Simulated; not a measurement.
# Mg2Sn: biaxial strain +0.42 %, plane normal [111], relaxed out of plane

The reference is Mg2Sn (space group Fm-3m, No. 225; a = 6.8176 Å; relaxed with 0.1 eV smearing). Axes: x, y, z lie along the cube axes.

Modification: tensile biaxial strain of 0.42 % in the plane normal to [111], as in epitaxy on a mismatched substrate; the out-of-plane cell vector and the atoms relax.

Level of theory: PBE (PAW, spin-orbit coupling left out). Settings: 15×15×15 k-points, 0.1 eV Fermi–Dirac smearing.

Volume per atom: 26.57 Å³ (base 26.41 Å³)
Space group: R-3m (No. 166) (base Fm-3m (No. 225))
Shortest interatomic distance: 2.950 Å (base 2.952 Å)
Energy relative to the base (free energy F): +0.3 meV/atom
Pressure (mean of the normal stresses, compression positive): -0.2 GPa (base 0.0 GPa)
Band gap: zero (base zero)
Out-of-plane strain: -0.22 %

Whether these cells are dynamically stable was not tested.
